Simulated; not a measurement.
AlP, response to strain

Base system: AlP in the zinc blende structure (space group F-43m, No. 216; a = 5.479 Å). Axes: x, y, z lie along the cube axes.

Strains are applied to the cell and any free atomic positions relax; under biaxial strain the out-of-plane vector relaxes too; under stress the whole cell relaxes.

The values are results of r2SCAN (PAW; 500 eV plane waves; no SOC), not measurements.

Notes on the quantities. pressure: mean of the normal stresses, compression positive.

```csv
case,band gap,pressure,volume per atom
base,1.93 eV,0.00 GPa,20.56 Å³
"biaxial strain −2.27 %, plane normal [001], relaxed out of plane",1.72 eV,2.25 GPa,20.06 Å³
"biaxial strain −2.45 %, plane normal [111], relaxed out of plane",1.69 eV,3.53 GPa,19.82 Å³
"biaxial strain −0.96 %, plane normal [111], relaxed out of plane",1.85 eV,1.33 GPa,20.26 Å³
isotropic strain +1.41 %,2.00 eV,-3.49 GPa,21.44 Å³
uniaxial strain ε_xx = −5.34 %,[?],[?],19.46 Å³
uniaxial strain ε_yy = −2.10 %,1.74 eV,1.99 GPa,20.12 Å³
"uniaxial stress, 2 GPa tension along z",1.85 eV,–,20.70 Å³
tensor shear ε_xz = +1.71 %,1.71 eV,0.02 GPa,20.55 Å³
```

Task: What belongs in the blanks?

Result: 
- uniaxial strain ε_xx = −5.34 %, band gap: 1.45 eV
- uniaxial strain ε_xx = −5.34 %, pressure: 5.41 GPa

Beyond what the load breaks, stability against distortions was not tested.
